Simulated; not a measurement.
**BaP3 (space group C2/m, No. 12; a cell from a computed database, its experimental status unchecked)**

```yaml
crystal:
  lattice:
    - [5.87829, -3.85981, 0.00000]
    - [5.87829, 3.85981, 0.00000]
    - [-1.83429, 0.00000, 4.42988]
  atoms:
    - { symbol: Ba, position: [0.82645, 0.82645, 0.68493] }
    - { symbol: Ba, position: [0.17355, 0.17355, 0.31507] }
    - { symbol: P, position: [0.59226, 0.59226, 0.98032] }
    - { symbol: P, position: [0.40774, 0.40774, 0.01968] }
    - { symbol: P, position: [0.18280, 0.64986, 0.29049] }
    - { symbol: P, position: [0.81720, 0.35014, 0.70951] }
    - { symbol: P, position: [0.35014, 0.81720, 0.70951] }
    - { symbol: P, position: [0.64986, 0.18280, 0.29049] }
```

Computed with PBE (PAW, no spin-orbit coupling), earlier PAW set. Γ-centred 5×5×8 mesh, Fermi–Dirac width 0.05 eV.

| Item | Value |
|---|---|
| Volume per atom | 25.13 Å³ |
| Density | 3.80 g/cm³ |
| Band gap | 0.60 eV, indirect, A → Γ–M₂ (17 % along) |
| Total energy | -2054.895 eV/atom (σ→0; compares only within this code and set-up) |

No phonon test of stability was made.
